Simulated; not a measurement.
Defect: interstitial H in ZrC (Fm-3m), neutral cell. Computed with PBE, PAW (plane waves to 420 eV).

Settings: 64 host sites, the relaxed PBE lattice, a 2×2×2 k-point mesh shifted by half a step, smearing 0.10 eV, spin-restricted, no image-charge correction. Static, classical nuclei. Sites that were not tried may lie lower.

Barriers: single points on a 3×3×3 k-point mesh shifted by half a step at the bands' geometries.

The step: a direct jump of one H atom. Atoms about the jump, Cartesian Å from the middle of the jump, before and after:

```json
[
 {"atom": "H1", "x0": "0.64", "y0": "0.00", "z0": "0.00", "x1": "-0.64", "y1": "0.00", "z1": "0.00"},
 {"atom": "C2", "x0": "-0.03", "y0": "-0.66", "z0": "0.66", "x1": "0.03", "y1": "-0.66", "z1": "0.66"},
 {"atom": "Zr3", "x0": "-0.02", "y0": "1.79", "z0": "0.66", "x1": "0.02", "y1": "1.79", "z1": "0.66"},
 {"atom": "Zr4", "x0": "-0.02", "y0": "-0.66", "z0": "-1.79", "x1": "0.02", "y1": "-0.66", "z1": "-1.79"},
 {"atom": "C5", "x0": "-0.01", "y0": "1.72", "z0": "-1.72", "x1": "0.01", "y1": "1.72", "z1": "-1.72"},
 {"atom": "Zr6", "x0": "2.43", "y0": "-0.66", "z0": "0.66", "x1": "2.37", "y1": "-0.63", "z1": "0.63"},
 {"atom": "Zr7", "x0": "-2.37", "y0": "-0.63", "z0": "0.63", "x1": "-2.43", "y1": "-0.66", "z1": "0.66"},
 {"atom": "C8", "x0": "2.35", "y0": "1.72", "z0": "0.64", "x1": "2.36", "y1": "1.73", "z1": "0.64"},
 {"atom": "C9", "x0": "-2.36", "y0": "1.73", "z0": "0.64", "x1": "-2.35", "y1": "1.72", "z1": "0.64"},
 {"atom": "C10", "x0": "2.35", "y0": "-0.64", "z0": "-1.72", "x1": "2.36", "y1": "-0.64", "z1": "-1.73"},
 {"atom": "C11", "x0": "-2.36", "y0": "-0.64", "z0": "-1.73", "x1": "-2.35", "y1": "-0.64", "z1": "-1.72"},
 {"atom": "Zr12", "x0": "0.01", "y0": "-3.01", "z0": "0.63", "x1": "-0.01", "y1": "-3.00", "z1": "0.63"},
 {"atom": "Zr13", "x0": "0.01", "y0": "-0.63", "z0": "3.00", "x1": "-0.01", "y1": "-0.63", "z1": "3.00"},
 {"atom": "Zr14", "x0": "2.35", "y0": "1.71", "z0": "-1.71", "x1": "2.36", "y1": "1.72", "z1": "-1.72"},
 {"atom": "Zr15", "x0": "-2.36", "y0": "1.72", "z0": "-1.72", "x1": "-2.35", "y1": "1.71", "z1": "-1.71"},
 {"atom": "C16", "x0": "0.00", "y0": "1.73", "z0": "2.99", "x1": "0.00", "y1": "1.73", "z1": "2.99"},
 {"atom": "C17", "x0": "0.00", "y0": "-3.00", "z0": "-1.73", "x1": "0.00", "y1": "-3.00", "z1": "-1.73"},
 {"atom": "C18", "x0": "2.36", "y0": "-0.64", "z0": "2.99", "x1": "2.35", "y1": "-0.63", "z1": "2.98"},
 {"atom": "C19", "x0": "-2.35", "y0": "-0.63", "z0": "2.98", "x1": "-2.36", "y1": "-0.64", "z1": "2.99"},
 {"atom": "C20", "x0": "2.36", "y0": "-3.00", "z0": "0.64", "x1": "2.35", "y1": "-2.99", "z1": "0.63"},
 {"atom": "C21", "x0": "-2.35", "y0": "-2.99", "z0": "0.63", "x1": "-2.36", "y1": "-3.00", "z1": "0.64"}
]
```

Question: Where do these atoms stand at the saddle point, and how high is it?

Answer: 
```csv
atom,x,y,z
H1,0.00,0.08,-0.08
C2,0.00,-0.71,0.71
Zr3,0.00,1.83,0.69
Zr4,0.00,-0.69,-1.83
C5,0.00,1.71,-1.71
Zr6,2.38,-0.64,0.64
Zr7,-2.38,-0.64,0.64
C8,2.35,1.72,0.64
C9,-2.35,1.72,0.64
C10,2.35,-0.64,-1.72
C11,-2.35,-0.64,-1.72
Zr12,0.00,-3.01,0.63
Zr13,0.00,-0.63,3.00
Zr14,2.35,1.71,-1.71
Zr15,-2.35,1.71,-1.71
C16,0.00,1.73,3.00
C17,0.00,-3.00,-1.74
C18,2.36,-0.64,2.99
C19,-2.36,-0.64,2.99
C20,2.36,-2.99,0.63
C21,-2.36,-2.99,0.63
```
It lies 0.26 eV above the start and 0.26 eV above the end. The saddle point's order was not checked, and it lies on a symmetry element of the cell, where a band can be held.
